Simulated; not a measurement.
**hypothetical fluorite ZrS2 with two functionals, 2 layers**

Start from ZrS₂ in the fluorite structure (space group Fm-3m, No. 225; a = 6.263 Å; a hypothetical phase, not in the database extracts checked). Axes: x, y, z lie along the cube axes.

(Cell as relaxed with PBE.)

Levels (PAW): PBE (420 eV, no SOC); r2SCAN (500 eV, spin-orbit coupling left out).

Each level relaxes its own structure.

```
base                      PBE    r2SCAN
-------------------  --------  --------
volume per atom      20.47 Å³  20.41 Å³
lattice parameter a   6.263 Å   6.256 Å
band gap                 zero   0.13 eV
```

It is then changed as follows: a free-standing slab of 2 layers (6 atoms, 3 a layer) is cut normal to [111], with 15 Å of vacuum and the in-plane cell held at bulk.

```csv
quantity,PBE,r2SCAN
excess energy per area of both faces (slab less bulk energy over the cell's area: twice a surface energy) (uncertain by up to 0.06 J/m²),0.41 J/m²,___
band gap,1.08 eV,___
gap character,"indirect, k = (0, 1/3, 0) in the run's primitive reciprocal basis → Γ",___
```

Given the PBE results, estimate those of r2SCAN.


- excess energy per area of both faces (slab less bulk energy over the cell's area: twice a surface energy) (uncertain by up to 0.06 J/m²), r2SCAN: 0.54 J/m²
- band gap, r2SCAN: 1.36 eV
- gap character, r2SCAN: indirect, k = (0, 1/3, 0) in the run's primitive reciprocal basis → Γ

PBE's excess energy per area of both faces lies 0.13 J/m² below r2SCAN's; PBE's band gap lies about 0.28 eV below r2SCAN's; the two agree on the gap character. Neither level is exact; r2SCAN is the comparison here, not a measurement.

The excess energy carries the mismatch between the slab's and the bulk's meshes. Whether these cells are dynamically stable was not tested. The final runs are not spin-polarised. The zero or small gap of ZrS2 can change with the level of theory. Labels are those of the standard path for the cell's own space group.
